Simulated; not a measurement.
The parent structure is InAgTe$_{2}$ in the chalcopyrite structure (space group I-42d, No. 122).

```xyz
8
Lattice="-3.2160 3.2160 6.3829 3.2160 -3.2160 6.3829 3.2160 3.2160 -6.3829" Properties=species:S:1:pos:R:3 pbc="T T T"
In     0.0000     0.0000     6.3829
In     3.2160     0.0000     3.1915
Te     1.5517     1.6080     1.5957
Te    -1.6080     1.6643     4.7872
Te     1.6643     1.6080     7.9787
Te     4.8240     1.5517    -1.5957
Ag     0.0000     0.0000     0.0000
Ag     0.0000     3.2160     3.1915
```

Cartesian axes are those of the cell as printed.

Level of theory: PBEsol (PAW, without spin-orbit coupling).

Base values:

- Band gap: 0.08 eV

One thing is altered: uniaxial strain ε_zz = +3.00 %, all other strain components held at zero, atoms relaxed at fixed cell.

**Question.** What happens to the band gap and energy relative to the base?

**Answer.** The band gap narrows from 0.08 eV to 0.03 eV; the energy goes up by 5.0 meV/atom.

With Te present, leaving out spin-orbit coupling can change the band edges. No phonon test of stability was made. All final runs are without spin polarisation. A zero or small gap of InAgTe2 can be the functional's error rather than a property of the material.
